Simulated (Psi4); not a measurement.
Psi4 1.11, B3LYP/def2-svp, scf_type pk: Ca(SH)2(OH2)2 ([OH2]->[Ca](<-[OH2])([SH])[SH]), 11 atoms. The geometry is a generated start, not checked to be a minimum at this level.

* **task**: energy
* **method**: b3lyp
* **basis**: def2-svp
* **memory**: 7 GB
* **e_convergence**: 1e-08
* **d_convergence**: 1e-07
* **guess**: auto, which took SAD (default)
* **diis_max_vecs**: 10 (default)
* **scf_initial_accelerator**: adiis (default)
* **dft_radial_points**: 75 (default)
* **dft_spherical_points**: 302 (default)
* **basis functions**: 118
* **grid points**: 238032

```xyz
11

Ca     1.0954     0.2149     0.2719
S      1.5586    -0.6795    -2.1427
H      2.5842    -1.4862    -1.9045
S      0.3651     1.7846     2.2456
H     -0.1406     0.7522     2.9086
O     -1.2119     1.1992    -0.2942
H     -1.6396     1.8337    -0.8795
H     -1.0999     1.6430     0.5768
O     -0.2941    -1.7017     0.0651
H     -1.2464    -1.8575     0.0184
H      0.0291    -1.7026    -0.8656
```
Charge 0, spin multiplicity 1.

The reference run uses exact four-centre integrals (scf_type = pk). Each setting ran once; only counts and results are compared.

Settings tried, all else as in the reference:
- scf_type = cd, cholesky_tolerance = 1e-06
- scf_type = dfdirj+link
- scf_type = dfdirj+cosx, cosx_radial_points_final = 25, cosx_spherical_points_final = 50
- scf_type = cd, cholesky_tolerance = 0.0001 (default)
- scf_type = dfdirj+snlink
- scf_type = cd, cholesky_tolerance = 1e-05
- scf_type = cd, cholesky_tolerance = 0.01
- scf_type = dfdirj+cosx, cosx_radial_points_final = 75, cosx_spherical_points_final = 302
- scf_type = dfdirj+cosx
- scf_type = mem_df
- scf_type = dfdirj+cosx, cosx_radial_points_final = 50, cosx_spherical_points_final = 194
- scf_type = cd, cholesky_tolerance = 0.001

Question: Sort the settings: which keep to the reference within 1.0 meV/atom in energy, and which don't?

Answer: Within it: scf_type = cd, cholesky_tolerance = 1e-06; scf_type = mem_df; scf_type = dfdirj+cosx, cosx_radial_points_final = 75, cosx_spherical_points_final = 302; scf_type = cd, cholesky_tolerance = 1e-05; scf_type = dfdirj+snlink; scf_type = dfdirj+link; scf_type = dfdirj+cosx, cosx_radial_points_final = 50, cosx_spherical_points_final = 194. Outside: scf_type = cd, cholesky_tolerance = 0.0001 (default); scf_type = cd, cholesky_tolerance = 0.001; scf_type = dfdirj+cosx; scf_type = dfdirj+cosx, cosx_radial_points_final = 25, cosx_spherical_points_final = 50; scf_type = cd, cholesky_tolerance = 0.01.

| setting | energy against the reference |
|---|---|
| scf_type = cd, cholesky_tolerance = 1e-06 | −0.0087 meV/atom |
| scf_type = mem_df | −0.10 meV/atom |
| scf_type = dfdirj+cosx, cosx_radial_points_final = 75, cosx_spherical_points_final = 302 | −0.26 meV/atom |
| scf_type = cd, cholesky_tolerance = 1e-05 | −0.26 meV/atom |
| scf_type = dfdirj+snlink | −0.29 meV/atom |
| scf_type = dfdirj+link | −0.30 meV/atom |
| scf_type = dfdirj+cosx, cosx_radial_points_final = 50, cosx_spherical_points_final = 194 | −0.32 meV/atom |
| scf_type = cd, cholesky_tolerance = 0.0001 (default) | −1.5 meV/atom |
| scf_type = cd, cholesky_tolerance = 0.001 | −2.3 meV/atom |
| scf_type = dfdirj+cosx | −3.2 meV/atom |
| scf_type = dfdirj+cosx, cosx_radial_points_final = 25, cosx_spherical_points_final = 50 | +15 meV/atom |
| scf_type = cd, cholesky_tolerance = 0.01 | +38 meV/atom |

Total energies are compared; such shifts often cancel in part in energy differences. The DFDIRJ builders fit J, which adds its shift to that of exchange. Psi4 runs the final COSX grid once, on the density of the start grid. Also tried and not ranked: scf_type = direct (same energy as a listed run). The tolerance is a choice made for this comparison.
